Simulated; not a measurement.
## SnS, pressure series

Start from SnS in the GeS type structure (space group Pnma, No. 62; a = 11.155 Å, b = 4.000 Å, c = 4.261 Å).

Cell and atoms are relaxed at each pressure.

Levels (PAW): PBE-D3(BJ) (420 eV, without spin-orbit coupling); PBEsol-D3(BJ) (420 eV, no SOC).

The base cell above is that of PBE-D3(BJ); each level relaxes its own structures.

```tsv
case	shortest interatomic distance, PBE-D3(BJ)	shortest interatomic distance, PBEsol-D3(BJ)
pressure −1 GPa	2.650 Å	2.620 Å
pressure 0.9 GPa	2.634 Å	2.604 Å
pressure 2.1 GPa	2.624 Å	2.594 Å
pressure 4.5 GPa	2.604 Å	2.574 Å
pressure 9 GPa	2.571 Å	2.550 Å
pressure 15 GPa	2.545 Å	2.527 Å
pressure 22.5 GPa	2.516 Å	2.498 Å
pressure 30 GPa	2.489 Å	2.471 Å
```

PBE-D3(BJ) lies above PBEsol-D3(BJ) in every row, by 0.018 Å to 0.030 Å. They put the cases in the same order.

A case with no gap was solved on a k-mesh chosen for an insulator, which is coarse for it. Load acts through the strain it causes; cell and atoms are relaxed under it. Whether these cells are dynamically stable was not tested. No other phases were tried under pressure. All final runs are without spin polarisation. At each level the structure goes over once from Pnma to the more symmetric Cmcm form: between 4.5 GPa and 9 GPa with PBEsol-D3(BJ), and between 9 GPa and 15 GPa with PBE-D3(BJ). At 9 GPa the two columns therefore compare different forms.
